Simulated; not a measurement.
Start of a relaxation of rock-salt TiC (0 0 1) on rock-salt MgO (0 0 1) (film strained to the substrate, started from cuts of the bulks and a machine-learned relaxation; slabs Mg8O8 and C6Ti6, both stoichiometric), prepared with a machine-learned potential:

```
CELL_PARAMETERS angstrom
      3.00777     0.00000     0.02323
      0.00000     3.00777    -0.08474
     -1.01437    -1.11792    31.96943
ATOMIC_POSITIONS crystal
  Mg 0.10493 0.97660 0.12423
  Mg 0.59066 0.43108 0.05781
  Mg 0.13663 0.06719 0.25772
  Mg 0.62011 0.52223 0.19103
  Mg 0.17391 0.14937 0.39124
  Mg 0.65461 0.60984 0.32449
  Mg 0.21524 0.23859 0.52594
  Mg 0.69397 0.69098 0.45793
  O  0.60517 0.47737 0.12554
  O  0.09100 0.93022 0.05821
  O  0.63701 0.56756 0.25845
  O  0.12049 0.02279 0.19192
  O  0.67423 0.64964 0.39137
  O  0.15490 0.11011 0.32501
  O  0.71479 0.73691 0.52386
  O  0.19391 0.19110 0.45753
  C  0.75742 0.82678 0.66535
  C  0.23681 0.28062 0.59613
  C  0.79358 0.92276 0.80336
  C  0.27606 0.37531 0.73436
  C  0.82650 0.01821 0.94255
  C  0.31073 0.46976 0.87268
  Ti 0.25838 0.32731 0.66600
  Ti 0.73835 0.78263 0.59849
  Ti 0.29400 0.42339 0.80321
  Ti 0.77655 0.87582 0.73469
  Ti 0.32649 0.51420 0.93820
  Ti 0.81058 0.96902 0.87150
```

These are PBE (plane waves to 420 eV, PAW) values and carry that method's errors. No spin–orbit coupling; the runs are not spin-polarised. Its k-point mesh 10×10×1, Fermi–Dirac width 0.05 eV.

Held fixed: cell quantities a, b, gamma; free forces relaxed under 0.04 eV/Å.

Question: What does it relax into, and how much energy is released?

Answer: The energy falls by 0.946 eV, as the gap left open at one of the cell's two interfaces closes. At both interfaces C ends next to Mg and Ti next to O. The symmetry is detected as Cm, but only small distortions left by the loose force threshold and the fixed cell quantities keep the stack from being tetragonal.

```
CELL_PARAMETERS angstrom
      3.00726     0.00132     0.05984
      0.00065     3.00606    -0.13200
     -0.61434    -1.66073    30.51538
ATOMIC_POSITIONS crystal
  Mg 0.20682 0.83051 0.10675
  Mg 0.70684 0.26030 0.03653
  Mg 0.20684 0.97054 0.24673
  Mg 0.70684 0.40053 0.17674
  Mg 0.20673 0.11060 0.38672
  Mg 0.70679 0.54057 0.31673
  Mg 0.20657 0.25085 0.52689
  Mg 0.70664 0.68066 0.45671
  O  0.70680 0.33063 0.10685
  O  0.20676 0.76060 0.03681
  O  0.70683 0.47065 0.24685
  O  0.20684 0.90065 0.17687
  O  0.70673 0.61065 0.38678
  O  0.20680 0.04064 0.31681
  O  0.70652 0.75080 0.52682
  O  0.20665 0.18069 0.45677
  C  0.70649 0.89749 0.67346
  C  0.20645 0.32573 0.60166
  C  0.70658 0.04167 0.81777
  C  0.20655 0.46960 0.74565
  C  0.70670 0.18555 0.96178
  C  0.20668 0.61380 0.88996
  Ti 0.20649 0.39818 0.67416
  Ti 0.70647 0.82657 0.60251
  Ti 0.20659 0.54149 0.81758
  Ti 0.70655 0.96977 0.74582
  Ti 0.20676 0.68460 0.96085
  Ti 0.70667 0.11310 0.88925
```
